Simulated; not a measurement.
# Step by step: formation energy of ScPd (CsCl type, Pm-3m) from the elements

This concerns the formation energy of ScPd (CsCl type, Pm-3m) from the elements. Reaction: Sc (hcp) + Pd (fcc) → ScPd (CsCl type). A negative value means that the right-hand side lies lower. The value is per atom of the solid.

ScPd (CsCl type, Pm-3m), 2 atoms in the cell. Conventional cell: a = 3.315 Å, b = 3.315 Å, c = 3.315 Å, α = 90.00°, β = 90.00°, γ = 90.00°.

Setting: static, neutral cells (PAW) whose structures rest at the PBE level. The program runs with its default PAW set. Other levels take these structures. The lattices are those relaxed with PBE, so at other levels the solids can be strained, which adds to the spread. A dispersion term (D3(BJ), or D4 for r2SCAN) was computed beside these levels and is taken off wherever the name lacks it.

Total energies of the cells in eV, at zero smearing width. They compare only within one column; the weights balance every element.

| cell | atoms | weight | PBE | PBE+D3(BJ) |
|---|---|---|---|---|
| ScPd (CsCl type) | 2 | +2 | -9110.45071 | -9111.51245 |
| Sc (hcp) | 2 | −1 | -4271.62071 | -4272.39488 |
| Pd (fcc) | 1 | −2 | -6972.85307 | -6973.49395 |

PBE: 2 × (-9110.45071) − (-4271.62071) − 2 × (-6972.85307) = -3.575 eV; dividing by 4 atoms gives -0.89 eV/atom.

PBE+D3(BJ): 2 × (-9111.51245) − (-4272.39488) − 2 × (-6973.49395) = -3.642 eV; dividing by 4 atoms gives -0.91 eV/atom.

What follows from the PBE value: A formula unit of ScPd has 2 atoms, so it forms with -0.8936 × 2 = -1.787 eV, or -172.4 kJ/mol at 96.485 kJ/mol per eV.
